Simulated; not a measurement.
# A computed series for BaFeO3: response to strain

Take BaFeO$_{3}$ in the cubic perovskite structure (space group Pm-3m, No. 221; a = 3.8848 Å; ferromagnetic) as the base. Axes: x, y, z lie along the cube axes.

Strains are applied to the cell and any free atomic positions relax; under biaxial strain the out-of-plane vector relaxes too.

Level of theory: PBEsol/PAW, spin-orbit coupling left out.

Notes on the quantities. energy relative to the base: free energy F.

| variant | energy relative to the base | space group | shortest interatomic distance |
|---|---|---|---|
| base | 0 meV/atom | Pm-3m (No. 221) | 1.942 Å |
| biaxial strain −4.11 %, plane normal [110], relaxed out of plane | ? | Cmmm (No. 65) | ? |
| isotropic strain −1.13 % | +6.8 meV/atom | Pm-3m (No. 221) | 1.920 Å |
| isotropic strain +0.23 % | +0.3 meV/atom | Pm-3m (No. 221) | 1.947 Å |
| tensor shear ε_xy = +0.98 % | +1.7 meV/atom | Cmmm (No. 65) | 1.942 Å |

### Question
Some entries are withheld; estimate them.

### Answer

- biaxial strain −4.11 %, plane normal [110], relaxed out of plane, energy relative to the base: +47 meV/atom
- biaxial strain −4.11 %, plane normal [110], relaxed out of plane, shortest interatomic distance: 1.863 Å

Without a gap, meshes like the base's 12×12×12 leave anisotropic stresses uncertain by several tenths of a GPa, and small strain energies with them. Stability against distortions was not tested. No Hubbard U is applied and the magnetic state is the run's own (BaFeO3 ferromagnetic); small cells can't hold the antiferromagnetic order that many such compounds have, so gaps and moments can be off. Many cubic perovskites are stable only at high temperature; tilts and polar distortions were not tested.
